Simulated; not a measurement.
Density of states of InTe (Fm-3m) near the Fermi level, PBEsol, rigid bands.

(E − E_F (eV), states/eV/cell): (-1.95, 1.51); (-1.85, 1.52); (-1.75, 1.54); (-1.65, 1.57); (-1.55, 1.57); (-1.45, 1.59); (-1.35, 1.37); (-1.25, 0.83); (-1.15, 0.38); (-1.05, 0.40); (-0.95, 0.43); (-0.85, 0.46); (-0.75, 0.49); (-0.65, 0.52); (-0.55, 0.56); (-0.45, 0.59); (-0.35, 0.64); (-0.25, 0.69); (-0.15, 0.74); (-0.05, 0.81); (0.05, 0.90); (0.15, 1.05); (0.25, 1.53); (0.35, 1.11); (0.45, 0.92); (0.55, 0.82); (0.65, 0.73); (0.75, 0.65); (0.85, 0.59); (0.95, 0.54); (1.05, 0.50); (1.15, 0.39); (1.25, 0.23); (1.35, 0.10); (1.45, 0.17); (1.55, 0.25); (1.65, 0.35); (1.75, 0.46); (1.85, 0.60)

Task: With 2 atoms a cell, what bare Sommerfeld coefficient γ = (π²/3) k_B² N(E_F) follows?

Result: N(E_F) ≈ 0.85 states/eV a cell at 300 K, so γ ≈ 1.01 mJ/(mol of atoms·K²), before many-body enhancement (phonons, spin fluctuations, correlation).

Task: How far does the Fermi level move in a rigid band for 0.1 electron a cell added or removed?

Result: 110 meV and -125 meV.

A metal at this level (no band gap); rigid bands, thermally averaged at 300 K, both spins. Spin-orbit coupling is left out. Geometry: cell and atoms relaxed with PBEsol.

InTe (Fm-3m) is the high-pressure rock-salt form, run here near zero pressure; at ambient conditions InTe is a tetragonal semiconductor.
